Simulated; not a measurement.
The parent structure is YN in the rock salt structure (space group Fm-3m, No. 225; a = 4.896 Å). Axes: x, y, z lie along the cube axes.

Computed with plane-wave PAW DFT at the r2SCAN level (unnamed code 500 eV), without spin-orbit coupling.

The change: uniaxial strain ε_xx = +1.25 %, all other strain components held at zero, atoms relaxed at fixed cell.

Predict the stress tensor and what it implies for the stiffness.

Stress of the strained cell less that of the base (GPa, compression positive):
```
  -3.88    0.00    0.00
   0.00   -1.05    0.00
   0.00    0.00   -1.05
```

Then −Δσ_ii/ε with ε = 0.0125 gives secant stiffness values (nonlinear terms included at this strain): C11 ≈ 311 GPa, C12 ≈ 84 GPa and C13 ≈ 84 GPa.

Whether these cells are dynamically stable was not tested.
